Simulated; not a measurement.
CdGaO₃ (model structure, started from the PbTiO3 type, P4mm, No. 99, 5 atoms in the cell)

Method: r²SCAN (PAW).

Numerical settings: plane-wave cutoff 560 eV, 14×14×14 k mesh, Fermi–Dirac smearing 0.05 eV, scalar-relativistic PAW data made under PBE.

Cell (relaxed at this level):

```cif
data_CdGaO3
_chemical_formula_sum 'Ga1 Cd1 O3'
_space_group_name_H-M_alt 'P4mm'
_space_group_IT_number 99
_space_group_name_Hall 'P 4 -2'
_cell_length_a 3.45214
_cell_length_b 3.45214
_cell_length_c 5.09679
_cell_angle_alpha 90.000
_cell_angle_beta 90.000
_cell_angle_gamma 90.000
loop_
_atom_site_label
_atom_site_type_symbol
_atom_site_symmetry_multiplicity
_atom_site_Wyckoff_symbol
_atom_site_fract_x
_atom_site_fract_y
_atom_site_fract_z
_atom_site_occupancy
Ga1 Ga 1 b 0.50000 0.50000 0.62588 1
Cd1 Cd 1 a 0.00000 0.00000 0.14337 1
O1 O 2 c 0.00000 0.50000 0.46913 1
O2 O 1 b 0.50000 0.50000 0.98269 1
```

For CdGaO₃ (model structure, started from the PbTiO3 type, P4mm, No. 99, 5 atoms in the cell), the band gap is none and the bulk modulus B0 comes out as 125 GPa.

Note: the bulk modulus is −V dP/dV from two relaxed cells at ±2 % in volume; the relaxation could raise the start's symmetry but not lower it, so the cell can be a saddle point.

The run is not spin-polarised. With an odd number of electrons in the cell, this alone makes it a metal; a magnetic state, which could lie lower, was not tried. Spin–orbit coupling is not included.

The computed numbers hold no vibrational or temperature effects.

A model structure was made by putting elements into a prototype or built by hand; it is no filed structure, need not be a known phase, and can be a saddle point held by its symmetry.
